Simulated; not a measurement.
## Thickness series in ZrSe2

The reference is ZrSe₂ in the CdI2 type structure (space group P-3m1, No. 164; a = 3.789 Å, c = 6.182 Å; layered, stacked along the Cartesian z axis).

Free-standing slabs (3 atom(s) a layer) normal to the stacking axis with 15 Å of vacuum; in-plane cell relaxed.

The values are results of r2SCAN+rVV10 (PAW, without spin-orbit coupling), not measurements.

Notes on the quantities. excess energy per area of both faces: slab less bulk energy over the cell's area: twice a surface energy.

```csv
variant,smallest direct gap,excess energy per area of both faces,band gap
base,1.34 eV,–,0.59 eV
1 layer,1.44 eV,0.30 J/m²,0.84 eV
2 layers,1.41 eV,0.32 J/m²,0.76 eV
3 layers,(withheld),0.32 J/m²,(withheld)
```

Q: What belongs in the blanks?

A: 
- 3 layers, smallest direct gap: 1.39 eV
- 3 layers, band gap: 0.72 eV

The excess energy carries the mismatch between the slab's and the bulk's meshes. No phonon test of stability was made.
